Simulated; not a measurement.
free sheet of monolayer 1H MoTe2: Te32Mo16, 3 atomic planes, area 175 Å², cell height 16.6 Å with vacuum; both faces free, started from the relaxed sheet, in-plane cell fixed at 1.000 times the relaxed lattice. All values below come from PBE, large-core Te (plane waves, PAW). Mean temperature 895 K, 12.0 ps sampled after 6.4 ps of Langevin dynamics; k-points: Γ only; no spin polarisation or spin-orbit coupling.

```tsv
plane (from the bottom)	atoms	start height (Å)	mean height (Å)	spread of site heights (Å)	rms motion, normal (Å)	rms motion, in plane (Å)	in-plane shift from the start (Å)	coordination
1	Te16	-1.81	-1.83	0.00	0.13	0.13	0.00	3.0
2	Mo16	0.00	0.00	0.00	0.12	0.11	0.01	6.0
3	Te16	1.81	1.83	0.00	0.13	0.13	0.00	3.0
```

* **outer plane spacing**: 1.83 Å against 1.81 Å at the start (+1 %)
* **normal motion of the outer planes over that of the middle**: 1.1
* **in-plane diffusion**: none seen within 12.0 ps
* **coordination in the top plane**: 3-fold 100 %
* **mean vibrational (phonon) frequency**: 4.6 THz

A denser in-plane k-mesh moves the forces of one frame by 0.02 eV/Å rms. Bonds are counted up to Mo-Te 3.15 Å; heights count from the centre of mass.
